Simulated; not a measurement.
# Ge2Sb2Te5: 1 layer

Take Ge2Sb2Te5 in the Petrov stacking (Te-Ge-Te-Sb-Te-Sb-Te-Ge-Te, with Ge in the outer cation layers, unlike the Kooi–De Hosson stacking, which has Sb there; space group P-3m1, No. 164; a = 4.213 Å, c = 17.689 Å) as the base.

Perturbation: a free-standing slab of 1 layer (9 atoms, 9 a layer) is cut normal to the stacking axis, with 15 Å of vacuum and the in-plane cell relaxed.

Level of theory: Kohn–Sham DFT with the r2SCAN+rVV10 functional, run with PAW and 500 eV plane waves, no spin-orbit coupling. k-mesh 13×13×1 (Γ-centred); smearing 0.05 eV (Fermi–Dirac), for the changed cell.

| quantity | base | changed | shift |
|---|---|---|---|
| layer's space group (with vacuum) | – | P-3m1 (No. 164) | – |
| shortest interatomic distance | 2.808 Å | 2.800 Å | -0.008 Å |
| band gap (an upper bound: the band edges are taken from sampled k-points only; the changed cell) | zero | 0.46 eV | – |
| excess energy per area of both faces (slab less bulk energy over the cell's area: twice a surface energy) (uncertain by up to 0.09 J/m²) | – | 0.3 J/m² | – |
| thickness between the outermost nuclei | – | 14.76 Å | – |
| in-plane lattice parameter a | 4.213 Å | 4.193 Å | -0.020 Å |

Final structure:

```yaml
crystal:
  lattice:
    - [4.19334, 0.00000, 0.00000]
    - [2.09667, 3.63154, 0.00000]
    - [0.00000, 0.00000, 29.64057]
  atoms:
    - { symbol: Te, position: [0.33333, 0.33333, 0.25105] }
    - { symbol: Ge, position: [0.00000, 0.00000, 0.29851] }
    - { symbol: Te, position: [0.66667, 0.66667, 0.37243] }
    - { symbol: Sb, position: [0.33333, 0.33333, 0.43154] }
    - { symbol: Te, position: [0.00000, 0.00000, 0.50000] }
    - { symbol: Sb, position: [0.66667, 0.66667, 0.56846] }
    - { symbol: Te, position: [0.33333, 0.33333, 0.62757] }
    - { symbol: Ge, position: [0.00000, 0.00000, 0.70149] }
    - { symbol: Te, position: [0.66667, 0.66667, 0.74895] }
```

Cost of the whole job for the changed cell (relaxation, final SCF and bands): very roughly 8 core-minutes.

The excess energy carries the mismatch between the slab's and the bulk's meshes. Spin-orbit coupling, missing from the scalar runs, can matter with Sb and Te. Stability against distortions was not tested. All final runs are without spin polarisation. The zero or small gap of Ge2Sb2Te5 can change with the level of theory.
